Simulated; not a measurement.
Wall time of one geometry of pentacene (C₂₂H₁₄) on 94 threads on AMD EPYC 9R45. Gaussian bases, the program's default integral fits (for RI-MP2, def2-universal-jkfit and cc-pVTZ-RIFIT instead), an otherwise idle machine; small jobs can leave threads idle. Runs that failed, didn't converge or took under half a second are not listed.

```json
[
 {"level/basis": "RI-MP2/cc-pVTZ", "basis functions": "856", "asked for": "energy", "time": "3.5 s"},
 {"level/basis": "PBE/def2-TZVPD", "basis functions": "940", "asked for": "energy and forces", "time": "5.5 s"},
 {"level/basis": "r2SCAN/def2-TZVPD", "basis functions": "940", "asked for": "energy and forces", "time": "6.3 s"},
 {"level/basis": "PBE0/def2-TZVPD", "basis functions": "940", "asked for": "energy and forces", "time": "9.6 s"},
 {"level/basis": "wB97M-V/def2-TZVPD", "basis functions": "940", "asked for": "energy and forces", "time": "13 s"},
 {"level/basis": "CCSD(T)/cc-pVDZ", "basis functions": "378", "asked for": "energy", "time": "5.8 min"}
]
```
